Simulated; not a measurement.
Adsorption energy and surface dipole of N on the 1x1 (110) surface of bcc W, one in a 2x2 cell, started at the site 'bridge W-W (span 3.2 Å)', worked from the runs' numbers; total energies count from the potentials' own zero.

Calculation: PBE (plane waves to 420 eV, PAW).

Model: 17-atom slab, 6.6 Å thick at the start under the adsorbate (thin: gaps and levels are the slab's own), 6x6x1 mesh, Fermi-Dirac 0.1 eV, dipole correction, 8 atoms held, the rest relaxed; start symmetry kept, larger cells not searched; no spin, no spin-orbit, no U, no dispersion correction. At the end it is bonded to 4 W. In PBE it is, or lies within 0.03 eV of, the lowest of the starts that converged.

```
quantity                                                             value
----------------------------------------------------------  --------------
slab with the adsorbate                                     -166531.417 eV
clean slab, same cell and mesh                              -166145.498 eV
reference, ½ N2(g)                                             -384.013 eV
area of the cell                                                  28.68 Å²
change of the step from the bottom to the top vacuum level        0.162 eV
```

Problem. What is the adsorption energy against this reference?

Solution. E(slab + adsorbate) − E(slab) − E(reference) = -1.91 eV, so in this state the adsorbate is more stable than in the reference, at a coverage of 3.49 a nm².

Problem. What dipole does adsorption add to the slab along the outward normal (Helmholtz relation, ε₀ = 0.005526 e/(V·Å))?

Solution. p = −ε₀·A·ΔV = -0.026 e·Å = -0.12 D; its negative end points to the vacuum, which raises the vacuum level.
